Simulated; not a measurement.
# Short convergence ladders for VRu (P4mm, 2 atoms in the cell)

```xyz
2
Lattice="3.0118 0.0000 0.0000 0.0000 3.0118 0.0000 0.0000 0.0000 3.0118" Properties=species:S:1:pos:R:3 pbc="T T T"
V      1.5059     1.5059     1.5559
Ru     0.0000     0.0000     0.0000
```
Moments meant for the start (each program seeds them in its own way; μB, in the order of the atoms V Ru): 2.0 0.0.

Base method: LDA (PW92), default PAW files made with PBE (plane waves).

Base settings: basis.ecutwfc = 420 eV; kpoints.mp_grid.grid = 11 11 11; hamiltonian.xc = lda; hamiltonian.pseudopotentials = {kind: paw} (the program's default PAW files); magnetization.spin_polarized = true; scf.occupations.method = gaussian; scf.occupations.width = 0.1 eV.

The count of work is k-points × plane waves × bands × iterations; it is no time. Core times come from one kind of shared machine, to one figure; runs under 30 s give none.

**Shifted k-point meshes**

In this ladder: kpoints.mp_grid.shift = 0.5 0.5 0.5.

Only quantities that move along the ladder and can be compared are tabulated.

The magnetic state is not the same in all runs (site moments differ, or a search went on to a lower state), so steps between rows are not convergence errors alone.

| kpoints.mp_grid.grid | free energy less the last step's (meV/atom) | pressure (GPa) | largest difference of a force vector from the last step's (eV/Å) | net moment (μB/atom) | count of work / last | core time / last (rough) |
|---|---|---|---|---|---|---|
| 2 2 2 | -836.67 | -24.70 | 0.259 | 0.500 | 0.0011 | – |
| 3 3 3 | 242.24 | -11.10 | 0.213 | 0.500 | 0.0077 | – |
| 4 4 4 | -51.17 | -16.44 | 0.084 | 0.123 | 0.0066 | – |
| 6 6 6 | 3.14 | -14.83 | 0.006 | 0.349 | 0.021 | – |
| 8 8 8 | 1.33 | -15.91 | 0.044 | 0.000 | 0.25 | 0.4 |
| 10 10 10 | -0.39 | -16.11 | 0.031 | 0.008 | 0.38 | 0.6 |
| 16 16 16 | 0.00 | -16.07 | 0.000 | 0.000 | 1.0 | 1 |

Coarsest kpoints.mp_grid.grid that holds the forces within 0.02 eV/Å: not settled: the last two steps still differ by 0.031 eV/Å, over half the tolerance, so the ladder does not show it.

Coarsest kpoints.mp_grid.grid that holds the pressure within 0.1 GPa of the last step, with all finer ones: 10 10 10, at 0.38 of the last step's count of work; the step before is off by 0.16 GPa.

Coarsest kpoints.mp_grid.grid that holds the free energy within 5 meV/atom of the last step, with all finer ones: 6 6 6, at 0.021 of the last step's count of work; the step before is off by 51 meV/atom.

**The k-point mesh at a smearing width of 0.3 eV**

In this ladder: scf.occupations.width = 0.3 eV.

Only quantities that move along the ladder and can be compared are tabulated.

```csv
kpoints.mp_grid.grid,free energy less the last step's (meV/atom),pressure (GPa),largest difference of a force vector from the last step's (eV/Å),count of work / last
4 4 4,27.80,-15.50,0.024,0.068
5 5 5,-7.97,-15.32,0.020,0.064
6 6 6,0.86,-15.58,0.061,0.14
8 8 8,1.33,-15.42,0.007,0.28
12 12 12,-0.02,-15.46,0.000,0.70
14 14 14,0.00,-15.46,0.000,1.0
```

Coarsest kpoints.mp_grid.grid that holds the free energy within 0.5 meV/atom of the last step, with all finer ones: 12 12 12; the step before is off by 1.3 meV/atom.

Coarsest kpoints.mp_grid.grid that holds the pressure within 0.1 GPa of the last step, with all finer ones: 8 8 8, at 0.28 of the last step's count of work; the step before is off by 0.13 GPa.

Coarsest kpoints.mp_grid.grid that holds the forces within 0.01 eV/Å of the last step, with all finer ones: 8 8 8, at 0.28 of the last step's count of work; the step before is off by 0.061 eV/Å.

On the base run: the starting cell comes from a database of computed structures (which also holds hypothetical and non-ambient phases and stackings), without a prior relaxation at this level. Its lattice was rescaled by up to half a per cent. One atom was moved a little off its site on purpose. The starting moments vanished: the run ended non-magnetic, which need not be the lowest state. The program warned that a starting moment was not kept. In the base run, with a pressure of about -16 GPa the cell is away from its equilibrium volume at this level. The program's pressure includes its estimate of the finite-basis (Pulay) stress.

Keys are those of the program.
